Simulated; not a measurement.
Functionals compared on the (10-1) surface of monoclinic HfO2 in its 1x1 cell (cut with top plane Hf + O, bottom plane Hf + O), relaxed from an ideal cut (the real face may reconstruct), outermost plane spacing 0.16 Å in the ideal cut (one of several cuts of this face), with 1 Hf a cell over the bulk's ratio (in the relaxation O ended outermost), in the program (plane waves, PAW). The structure was relaxed with PBE; the other rows are single points on it, each with its references at the same level. Cutoff 420 eV (500 eV for r2SCAN). Both columns give the bulk's band edges against the vacuum level outside the slab, so ionisation potential less electron affinity is the bulk band gap. The excess Hf leaves electrons in states above the valence band, so this oxygen-poor slab itself would give up electrons at a lower energy than the ionisation potential listed; PBE's edges come from a band calculation, the others move with the bulk's levels on the slab's mesh.

Set-up: 34 atoms, Hf12O22, 10.6 Å thick at the start; mesh 5x4x1; 0.025 eV smearing; dipole correction on; all atoms relaxed; held to the start's symmetry, so lower structures may exist; no spin, no spin-orbit, no U. These notes are the PBE run's.

```csv
functional,ionisation potential (eV),electron affinity (eV),rough cost of the single point
PBE,7.71,3.67,–
LDA,7.86,4.01,very roughly 4 core-minutes
PBEsol,7.70,3.76,roughly 4 core-minutes
RPBE,7.65,3.52,roughly 4 core-minutes
r2SCAN,8.19,3.65,about 7 core-minutes (a rough figure)
```

The program is an electronic-structure code.
